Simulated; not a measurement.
PbTe, response to strain

The parent structure is PbTe in the rock salt structure (space group Fm-3m, No. 225; a = 6.4421 Å).

Strains are applied to the cell and any free atomic positions relax.

All numbers come from PBEsol (plane waves to 420 eV, PAW, spin-orbit coupling left out).

Notes on the quantities. energy relative to the base: free energy F.

| isotropic strain (%) | energy relative to the base (meV/atom) |
|---|---|
| -2.5 | 28.9 |
| -1.5 | 10.1 |
| -0.5 | 1.1 |
| 0 | 0.0 |
| 0.5 | 1.0 |
| 1 | 4.0 |
| 1.5 | ? |
| 2 | 15.6 |
| 2.5 | 24.0 |

Q: Fit ΔE = Aε² + Bε³ (ε in %) to the rows shown and predict the withheld row.

A: Least squares on the printed values gives A = 4.23 and B = -0.16 meV/atom (largest residual 0.1 meV/atom); this predicts 9.0 meV/atom, and the run gives 8.9 meV/atom, in agreement.

No phonon test of stability was made.

The program is a quantum-chemistry and plane-wave code.
